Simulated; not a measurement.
A geometry from early in the relaxation of the (113) surface of germanium, 1 pair of surface atoms bonded, H on every dangling bond (bottom of the slab: built like the top, H on every dangling bond, free).

```yaml
crystal:
  lattice:
    - [8.14587, 0.00000, 0.00000]
    - [2.03647, 6.75420, 0.00000]
    - [0.00000, 0.00000, 30.00000]
  atoms:
    - { symbol: Ge, position: [0.09679, 0.00000, 0.31909] }
    - { symbol: Ge, position: [0.40321, 0.00000, 0.31909] }
    - { symbol: Ge, position: [0.40909, 0.36364, 0.33357] }
    - { symbol: Ge, position: [0.90909, 0.36364, 0.33357] }
    - { symbol: Ge, position: [0.13636, 0.45455, 0.37698] }
    - { symbol: Ge, position: [0.63636, 0.45455, 0.37698] }
    - { symbol: Ge, position: [0.54545, 0.81818, 0.39146] }
    - { symbol: Ge, position: [0.04545, 0.81818, 0.39146] }
    - { symbol: Ge, position: [0.27273, 0.90909, 0.43487] }
    - { symbol: Ge, position: [0.77273, 0.90909, 0.43487] }
    - { symbol: Ge, position: [0.68182, 0.27273, 0.44935] }
    - { symbol: Ge, position: [0.18182, 0.27273, 0.44935] }
    - { symbol: Ge, position: [0.40909, 0.36364, 0.49276] }
    - { symbol: Ge, position: [0.90909, 0.36364, 0.49276] }
    - { symbol: Ge, position: [0.81818, 0.72727, 0.50724] }
    - { symbol: Ge, position: [0.31818, 0.72727, 0.50724] }
    - { symbol: Ge, position: [0.54545, 0.81818, 0.55065] }
    - { symbol: Ge, position: [0.04545, 0.81818, 0.55065] }
    - { symbol: Ge, position: [0.95455, 0.18182, 0.56513] }
    - { symbol: Ge, position: [0.45455, 0.18182, 0.56513] }
    - { symbol: Ge, position: [0.68182, 0.27273, 0.60854] }
    - { symbol: Ge, position: [0.18182, 0.27273, 0.60854] }
    - { symbol: Ge, position: [0.09091, 0.63636, 0.62302] }
    - { symbol: Ge, position: [0.59091, 0.63636, 0.62302] }
    - { symbol: Ge, position: [0.81818, 0.72727, 0.66643] }
    - { symbol: Ge, position: [0.31818, 0.72727, 0.66643] }
    - { symbol: Ge, position: [0.13048, 0.09091, 0.68091] }
    - { symbol: Ge, position: [0.82407, 0.09091, 0.68091] }
    - { symbol: H, position: [0.05757, 0.93942, 0.27077] }
    - { symbol: H, position: [0.47272, 0.93942, 0.27077] }
    - { symbol: H, position: [0.38048, 0.47809, 0.28802] }
    - { symbol: H, position: [0.88048, 0.47809, 0.28802] }
    - { symbol: H, position: [0.84679, 0.61282, 0.71198] }
    - { symbol: H, position: [0.34679, 0.61282, 0.71198] }
    - { symbol: H, position: [0.16971, 0.15149, 0.72923] }
    - { symbol: H, position: [0.75455, 0.15149, 0.72923] }
```

Model: 36-atom slab, 13.8 Å thick at the start with caps and adatoms (thin: gaps and levels are the slab's own), 4x4x1 mesh, Fermi-Dirac 0.025 eV, dipole correction, one frame; start symmetry kept, larger cells not searched; no spin, no spin-orbit, no U.

Problem. Which of the free atoms feel forces over three tenths of the largest with PBE, and what are they? Held atoms (counted from 1): 13, 14, 15, 16.

Solution. 

| atom | Fx (eV/Å) | Fy | Fz |
|---|---|---|---|
| Ge1 | -0.62 | 0.58 | 0.55 |
| Ge27 | 0.62 | -0.58 | -0.55 |
| Ge2 | 0.59 | 0.59 | 0.51 |
| Ge28 | -0.59 | -0.59 | -0.51 |
| Ge4 | 0.52 | -0.63 | -0.09 |
| Ge26 | -0.52 | 0.63 | 0.09 |
| Ge7 | -0.43 | 0.11 | -0.69 |
| Ge21 | 0.43 | -0.11 | 0.69 |
| Ge3 | -0.52 | -0.59 | -0.08 |
| Ge25 | 0.52 | 0.59 | 0.08 |
| Ge8 | 0.44 | -0.04 | -0.57 |
| Ge22 | -0.44 | 0.04 | 0.57 |
| Ge5 | 0.05 | 0.46 | -0.06 |
| Ge23 | -0.05 | -0.46 | 0.06 |
| Ge10 | 0.06 | 0.30 | -0.26 |
| Ge20 | -0.06 | -0.30 | 0.26 |
| Ge6 | -0.04 | -0.33 | -0.09 |
| Ge24 | 0.04 | 0.33 | 0.09 |
